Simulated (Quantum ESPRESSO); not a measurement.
# Quick settings and what they miss: NbC (Fm-3m, 2 atoms in the cell)

Self-consistent single point.

```yaml
crystal:
  lattice:
    - [0.00000, 2.26780, 2.26780]
    - [2.26780, 0.00000, 2.26780]
    - [2.26780, 2.26780, 0.00000]
  atoms:
    - { symbol: Nb, position: [0.00000, 0.00000, 0.00000] }
    - { symbol: C, position: [0.50000, 0.50000, 0.50000] }
```

Level of theory: LDA (PW92), PseudoDojo standard norm-conserving (LDA) pseudopotentials (plane waves; Quantum ESPRESSO 7.5).

Base settings: ecutwfc = 85 Ry; occupations = smearing; smearing = marzari-vanderbilt; degauss = 0.0036749 Ry; potentials = {Nb: Nb.upf, C: C.upf}; K_POINTS = automatic 8 8 8 0 0 0; conv_thr = 1e-11 Ry.

Tight run (finer mesh or higher cutoff; not a proven limit): ecutwfc: 85 Ry → 119 Ry; conv_thr: 1e-11 Ry → 7.3e-11 Ry; K_POINTS: automatic 8 8 8 0 0 0 → automatic 11 11 11 0 0 0. It gave Fermi level (on the code's own zero) 17.88 eV; pressure -20.41 GPa.

Quick runs, as changes from the base:
- A: the base itself
- B: ecutwfc: 85 Ry → 59 Ry; conv_thr: 1e-11 Ry → 7.3e-05 Ry; K_POINTS: automatic 8 8 8 0 0 0 → automatic 4 4 4 1 1 1
- C: ecutwfc: 85 Ry → 42 Ry; smearing: marzari-vanderbilt → fermi-dirac; degauss: 0.0036749 Ry → 0.019992 Ry
- D: ecutwfc: 85 Ry → 68 Ry; smearing: marzari-vanderbilt → gaussian; degauss: 0.0036749 Ry → 0.019992 Ry; conv_thr: 1e-11 Ry → 7.3e-05 Ry; K_POINTS: automatic 8 8 8 0 0 0 → automatic 2 2 2 0 0 0
- E: ecutwfc: 85 Ry → 51 Ry; conv_thr: 1e-11 Ry → 7.3e-05 Ry; K_POINTS: automatic 8 8 8 0 0 0 → automatic 3 3 3 0 0 0
- F: ecutwfc: 85 Ry → 42 Ry; K_POINTS: automatic 8 8 8 0 0 0 → automatic 4 4 4 1 1 1

Energies are extrapolated to zero smearing width, which holds to low order in the width alone (under cold and Methfessel-Paxton smearing the free energy itself is taken).

Dashes: pressure of B, D, E, not trusted under this conv_thr with d or f elements.

The count of work is k-points × plane waves × bands × iterations; it is no time. 

The starting cell comes from a database of computed structures (which also holds hypothetical and non-ambient phases and stackings), without a prior relaxation at this level. Its lattice was rescaled by a random factor within 2.5 % of one. Spin polarisation is off. In the base run, with a pressure of about -20 GPa the cell is away from its equilibrium volume at this level.

| run | energy less tight (meV/atom) | pressure less tight (GPa) | count of work / tight |
|---|---|---|---|
| A | 4.2 | 0.00 | 0.30 |
| B | 115.4 | – | 0.026 |
| C | 1048.5 | -47.31 | 0.13 |
| D | 738.2 | – | 0.0099 |
| E | 539.2 | – | 0.0085 |
| F | 1069.9 | -47.62 | 0.040 |

Among the runs at the tight run's level, the energy misses run from 4.2 to 1069.9 meV/atom.
